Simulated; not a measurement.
The starting structures come from a database of crystals and need not be the phases stable at ambient conditions.

 Where the default PAW files enter, the runs use the earlier of the program's two default sets.

## Evanescent states of SrBrF (P4/nmm, not sure to be the ambient phase, 6 atoms a cell, 21.9 Å³ an atom) along the normal of (110)

Method: r2SCAN (plane waves, PAW).

The gap is the functional's own, uncorrected, and κ follows it; spin-orbit coupling is left out. Mid-gap values are interpolated between the computed energies.

Energies count from the valence-band top; κ is the least over a 6×4 mesh across the current.

```json
[
 {"E (eV)": "0.14", "κ (1/Å)": "0.130", "where": "Γ"},
 {"E (eV)": "0.41", "κ (1/Å)": "0.213", "where": "Γ"},
 {"E (eV)": "0.68", "κ (1/Å)": "0.260", "where": "Γ"},
 {"E (eV)": "0.94", "κ (1/Å)": "0.293", "where": "Γ"},
 {"E (eV)": "1.22", "κ (1/Å)": "0.316", "where": "Γ"},
 {"E (eV)": "1.49", "κ (1/Å)": "___", "where": "Γ"},
 {"E (eV)": "1.75", "κ (1/Å)": "___", "where": "Γ"},
 {"E (eV)": "2.02", "κ (1/Å)": "___", "where": "Γ"},
 {"E (eV)": "2.29", "κ (1/Å)": "___", "where": "Γ"},
 {"E (eV)": "2.56", "κ (1/Å)": "___", "where": "Γ"},
 {"E (eV)": "2.83", "κ (1/Å)": "___", "where": "Γ"},
 {"E (eV)": "3.10", "κ (1/Å)": "___", "where": "Γ"},
 {"E (eV)": "3.38", "κ (1/Å)": "___", "where": "Γ"},
 {"E (eV)": "3.65", "κ (1/Å)": "___", "where": "Γ"},
 {"E (eV)": "3.92", "κ (1/Å)": "___", "where": "Γ"},
 {"E (eV)": "4.18", "κ (1/Å)": "___", "where": "Γ"},
 {"E (eV)": "4.46", "κ (1/Å)": "___", "where": "Γ"},
 {"E (eV)": "4.72", "κ (1/Å)": "0.290", "where": "Γ"},
 {"E (eV)": "5.00", "κ (1/Å)": "0.265", "where": "Γ"},
 {"E (eV)": "5.26", "κ (1/Å)": "0.234", "where": "Γ"},
 {"E (eV)": "5.54", "κ (1/Å)": "0.178", "where": "Γ"},
 {"E (eV)": "5.80", "κ (1/Å)": "0.053", "where": "Γ"}
]
```

Q: What belongs in the gaps?

A: 
- 1.49, κ (1/Å): 0.334
- 1.75, κ (1/Å): 0.346
- 2.02, κ (1/Å): 0.355
- 2.29, κ (1/Å): 0.361
- 2.56, κ (1/Å): 0.364
- 2.83, κ (1/Å): 0.364
- 3.10, κ (1/Å): 0.361
- 3.38, κ (1/Å): 0.356
- 3.65, κ (1/Å): 0.349
- 3.92, κ (1/Å): 0.339
- 4.18, κ (1/Å): 0.326
- 4.46, κ (1/Å): 0.310
